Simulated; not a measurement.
# Defect calculation: Cl interstitial in hcp Ru

Calculation: PBE, PAW (plane waves to 420 eV). Details: 48-site cell; 4×4×4 shifted k-points; start: void with 4Ru nearest; energies good to tenths of an eV; the relaxation kept the symmetry of the starting site; flagged in the runs: a host that isn't quite at rest in this cell.

Neighbours after relaxation, in Å: of the Cl atom: Ru 2.05, Ru 2.07, Ru 2.08, Ru 2.08, Ru 2.76.

Formation energies E_f are those of the neutral cell. Chemical conditions: host crystal and elements as references (Δμ(Cl) = 0.00 eV; Cl taken from its element, since no compound that bounds it was computed at this level; only phases computed here count, gases as isolated molecules at 0 K). Reference phases: Cl: Cl2 molecule in a box.

The name describes the start; the neighbours show where the added atom ended.

```
charge         moment (μB)  largest move off a lattice site (Å)  E_f, host crystal and elements as references (eV)
------  ------------------  -----------------------------------  -------------------------------------------------
0       not spin-polarised                                 0.53                                               6.89
```

Not the lowest form: the same atoms on another site or from another start ended lower, at E_f = 6.73 eV for charge 0.

Flagged in the runs: a host that isn't quite at rest in this cell.
